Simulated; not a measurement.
N vacancy (broken-bond start) in metastable zinc-blende GaN: one set of geometries, relaxed with PBE, evaluated (PAW, plane waves to 420 eV, 500 eV under r2SCAN) with PBE, r2SCAN.

Details: 64-site cell; 2×2×2 shifted k-points; start: the N site; a neighbour pushed 0.95 Å away from the vacancy; finite-size errors of tenths of an eV. In the neutral cell the extra electron sits in the host's conduction band under both functionals, not in a bound defect state, so the neutral formation energy includes uncorrected band filling, which depends on cell size and k-mesh.

```tsv
quantity	PBE	r2SCAN
host gap (eV)	1.54	___
ε(+2/+1) above the VBM (eV)	not bound	not settled
carrier at charge +2	hole in a host band	not settled
neutral formation energy against N2 molecule in a box (eV)	3.50	___
```

**Question.** Given the lower rungs, what does r2SCAN give?

**Answer.** 
- host gap (eV), r2SCAN: 1.94
- neutral formation energy against N2 molecule in a box (eV), r2SCAN: 4.32

"Not bound" means that the carrier spreads over host band states in this cell; a shallow level, bound over tens of ångströms, can't be resolved here.

The program is a code for electronic structure.
